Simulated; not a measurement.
System: SnSe (Cmcm, No. 63, 4 atoms in the cell; start mp-2168; a measured phase of this formula has another space group). Method: PBEsol (plane waves, PAW).

Settings: plane-wave cutoff 520 eV, 8×8×8 k mesh, Fermi–Dirac smearing 0.01 eV, scalar-relativistic PAW data made under PBE.

Cell (relaxed at this level):

Space group Cmcm (No. 63); a = 4.214 Å, b = 11.527 Å, c = 4.201 Å, α = 90.00°, β = 90.00°, γ = 90.00°

```json
[
 {"atom": "Sn", "site": "4c", "symmetry": "m2m", "x": "0.0000", "y": "0.1228", "z": "0.2500"},
 {"atom": "Se", "site": "4c", "symmetry": "m2m", "x": "0.0000", "y": "0.3587", "z": "0.2500"}
]
```
(The calculation used a cell of 4 atoms; values per cell refer to that cell.)

Task: Give the computed band gap, Γ–Γ gap and bulk modulus B0.

Result: 
* **band gap**: 0.19 eV (on the SCF k mesh)
* **Γ–Γ gap**: 4.02 eV
* **bulk modulus B0**: 40.6 GPa

Note: the relaxation could not lower the start's symmetry, so the cell can be a saddle point above a distorted one; the bulk modulus is −V dP/dV from two relaxed cells at ±2 % in volume.

Spin–orbit coupling is not included.

Static lattice: no zero-point or thermal effects.

A start named mp-… is a Materials Project structure, which need not be a measured phase.
